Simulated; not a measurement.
# What isotropic strain +0.96 % does to TiO2

The parent structure is TiO₂ in the rutile structure (space group P4_2/mnm, No. 136; a = 4.644 Å, c = 2.964 Å).

The change: the cell is scaled by 1.0096 in all directions, atoms relaxed at fixed cell.

Calculations: PBE, scalar-relativistic without spin-orbit coupling, earlier PAW set. Γ-centred 7×7×11 mesh, Fermi–Dirac width 0.05 eV.

```tsv
quantity	base	changed	shift
space group	P4_2/mnm (No. 136)	P4_2/mnm (No. 136)	–
shortest interatomic distance	1.958 Å	1.971 Å	+0.013 Å
energy relative to the base (free energy F)	0 meV/atom	+5.7 meV/atom	+5.7 meV/atom
pressure (mean of the normal stresses, compression positive)	0.00 GPa	-5.71 GPa	-5.71 GPa
band gap	1.86 eV	1.84 eV	-0.02 eV
gap character	direct at Γ	direct at Γ	–
mean gap deformation potential ΔEg/Δln V	–	-0.7 eV	–
width of the top valence band	1.56 eV	1.49 eV	-0.07 eV
electron mass (principal values)	0.58, 1.2, 1.2 mₑ (at Γ)	0.60, 1.2, 1.2 mₑ (at Γ)	–
valence-band top at Γ (three highest levels, from the VBM)	0.00, -0.42, -0.42 eV	0.00, -0.39, -0.39 eV	–
```

Masses are band curvatures over ±0.01 Å⁻¹ around the edge. No phonon test of stability was made. The final runs are not spin-polarised.
